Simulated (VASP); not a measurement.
**Li2S: energy against strain**

Li2S (antifluorite, Fm-3m, 15.511 Å³/atom and stress up to 0.21 GPa in the relaxed cell, cube axes along x, y and z) under an equal strain ε along x and y, with z held. PBE in VASP (plane waves, PAW), 600 eV, 10×10×10 Γ-centred mesh, Gaussian smearing 0.05 eV; ions are relaxed, or left where forces stay under 0.02 eV/Å, within the symmetry of each cell.

Here s stands for strain and y for E less E0.

| strain (%) | E less E0 (meV/atom) |
|---|---|
| -3.00 | ? |
| -1.50 | 2.11 |
| -1.00 | 0.88 |
| -0.50 | 0.19 |
| 0.00 | 0.00 |
| 0.50 | 0.32 |
| 1.00 | 1.12 |
| 1.50 | 2.38 |

The 7 complete rows are fitted with a parabola, y against s. Least squares gives y = 0.004 + 0.1014·s + 0.9962·s². Residuals (row less fit): 0.017, -0.019, -0.012, -0.004, 0.016, 0.018, -0.018; standard error 0.021 (degrees of freedom: 4). Twice the quadratic coefficient over the volume, 2 × 0.9962 meV × 10⁴ × 0.1602 / 15.511 Å³, is the elastic constants 2(C11 + C12) = 206 ± 2 GPa (± standard error of the fit, which holds the terms cut off).

### Question
What does the fit predict for y at s = -3.00, and how far is the calculated value from it?

### Answer
y = 0.004 + 0.1014 × (-3.0) + 0.9962 × (-3.0)² = 8.666 meV/atom. The calculation gives 9.08 meV/atom, 0.414 meV/atom above the prediction (4.6 % of the range of y in the table). The row lies outside the fitted rows, so this is an extrapolation. From the scatter of the fitted rows alone, a prediction at this place has a standard error of 0.079 meV/atom, so the miss is 5.2 times that.

A polynomial of degree 3 through the 12 other runs of the series gives 9.07 there, so most of the miss is curvature that the fit leaves out. Rows are the converged runs of the series near zero and its far end, less any whose ions stayed unrelaxed beside relaxed ones; series whose fitted rows scatter by over a few per cent of the range, as at a crossing or softening among them, aren't shown in this form. Most that stay on the fit to the last digits aren't either.
